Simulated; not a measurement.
By hand: formation energy of ZrSe2 (CdI2 type, P-3m1) from the elements

This concerns the formation energy of ZrSe2 (CdI2 type, P-3m1) from the elements. Reaction: Zr (hcp) + 2 Se (P3₁21) → ZrSe2 (CdI2 type). Negative: the products are lower in energy. The value is per atom of the solid.

ZrSe2 (CdI2 type, P-3m1), 3 atoms in the cell; with PBE, the highest filled and lowest empty levels on the k-mesh lie so close that smearing alone partly fills them, so this run doesn't tell a metal from a narrow-gap semiconductor. Conventional cell: a = 3.735 Å, b = 3.735 Å, c = 6.031 Å, α = 90.00°, β = 90.00°, γ = 120.00°.

Method: PAW, neutral cells at 0 K with nuclei at rest, on structures from PBE+D3(BJ). The program runs with its PAW set soft_1. Space groups of crystals are read within 0.01 Å.

Total energies of the cells in eV, at zero smearing width. They compare only within one column; the weights balance every element.

```
cell               atoms  weight    PBE+D3(BJ)
-----------------  -----  ------  ------------
ZrSe2 (CdI2 type)      3      +2  -15127.26278
Zr (hcp)               2      −1   -8368.79533
Se (P3₁21)             3    −4/3  -16408.24948
```

PBE+D3(BJ): 2 × (-15127.26278) − (-8368.79533) − 4/3 × (-16408.24948) = -8.064 eV; dividing by 6 atoms gives -1.34 eV/atom.

What follows from the PBE+D3(BJ) value: A formula unit of ZrSe2 has 3 atoms, so it forms with -1.3440 × 3 = -4.032 eV, or -389.0 kJ/mol at 96.485 kJ/mol per eV.
